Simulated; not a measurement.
N on the O site + O vacancy (N_O+V_O) in monoclinic HfO2 (start: the O(1) site; O(2) 2.55 Å away; 96-site cell, 2×2×2 shifted sampling). All values below come from PBE, PAW (plane waves to 420 eV). Total energies of the localised charge states, counted from that of charge +1, and their image corrections (point charge with alignment); the host's valence-band maximum lies at 13.691 eV on the cells' energy zero and its gap is 4.04 eV.

```csv
charge,moment (μB),E − E(first) (eV),correction (eV)
+1,not spin-polarised,0.000,0.004
0,1.0,16.369,0.000
```

Problem. Derive the (+1/0) transition level above the valence-band maximum and say whether these two charges suffice to call it thermodynamic.

Solution. A level is the Fermi energy at which two charges have equal formation energy: ε(q/q′) = [E(q′) + corr(q′) − E(q) − corr(q)] / (q − q′) − E_VBM.
ε(+1/0) = [(16.369 + 0.000) − (0.000 + 0.004)] / 1 − 13.691 = 2.67 eV
The level lies inside the gap and holds to tenths of an eV in this cell. The two charges don't suffice to call it thermodynamic: with charge −1 lower in energy, the defect could pass from +1 to −1 directly, and the neutral state would never be the stable one. Charges with a result: +1, 0. Others weren't obtained, and one of them could lie lower, also by skipping a charge. The geometries come from one start. Flagged in the runs: a host whose relaxation on this sampling wasn't shown to rest, a strain field that reaches the edge of the cell.
